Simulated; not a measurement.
H on the 1x1 (0001) surface of WC-type MoN (cut with top plane N), one in a 1x1 cell, energies for each (7.1 Å²). Energies are against ½ H2(g), without zero-point or thermal terms; each row is named by its start.

Host crystal: WC-type MoN, a metal or without a clear band gap (PBE).

Level of theory: PBE (plane waves to 420 eV, PAW).

### Question
Which site binds most strongly?
A) hollow N-N-N
B) bridge N-N (span 2.9 Å)
C) top N
D) over Mo at depth 1.1 Å

### Answer
C, top N. Adsorption energies: top N -0.95 eV; bridge N-N (span 2.9 Å) 0.90 eV; over Mo at depth 1.1 Å 1.33 eV; hollow N-N-N 1.56 eV.
